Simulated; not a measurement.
Take CuI in the zinc blende structure (space group F-43m, No. 216) as the base.

```
CuI
1.0
    0.00000     3.03886     3.03886
    3.03886     0.00000     3.03886
    3.03886     3.03886     0.00000
Cu I
1 1
Cartesian
  0.00000   0.00000   0.00000
  1.51943   1.51943   1.51943
```

Levels (PAW, earlier PAW set): PBE (420 eV, spin-orbit coupling left out); r2SCAN (500 eV, without spin-orbit coupling).

Levels that relaxed their own cell: PBE and r2SCAN.

| level | lattice parameter a |
|---|---|
| PBE | 6.078 Å |
| r2SCAN | 6.021 Å |

Measured: lattice parameter a 6.053 Å (temperature not stated; as listed in arXiv:2305.18931).

Computed minus measured — lattice parameter a: PBE +0.4 %, r2SCAN -0.5 %. Measured values not marked as corrected hold thermal and zero-point effects that the static-lattice runs lack.

Whether these cells are dynamically stable was not tested. All final runs are without spin polarisation.
